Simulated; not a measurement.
PrRh2 (Fd-3m, No. 227), treated with PBEsol (plane waves, PAW).

Numerical settings: plane-wave cutoff 500 eV, 12×12×12 k mesh, Fermi–Dirac smearing 0.1 eV, spin-polarised start, scalar-relativistic PAW data made under PBE.

Cell (relaxed at this level):

```
PrRh2
1.0
    0.00000     3.72921     3.72921
    3.72921     0.00000     3.72921
    3.72921     3.72921     0.00000
Pr Rh
2 4
Direct
  0.75000   0.75000   0.75000
  0.50000   0.50000   0.50000
  0.12500   0.12500   0.62500
  0.12500   0.62500   0.12500
  0.12500   0.12500   0.12500
  0.62500   0.12500   0.12500
```

Estimate the magnetic moment (largest site, within a sphere) that the calculation returns.


* **magnetic moment (largest site, within a sphere)**: 1.92 μB

The run finds no gap.

Note: the magnetic order was assumed, not searched for or taken from measurement; the 4f shell is treated without U or exact exchange, so its levels and filling can be wrong.

Moments are spin moments.

Spin–orbit coupling is not included.

It cost roughly 10 core-minutes of CPU time.
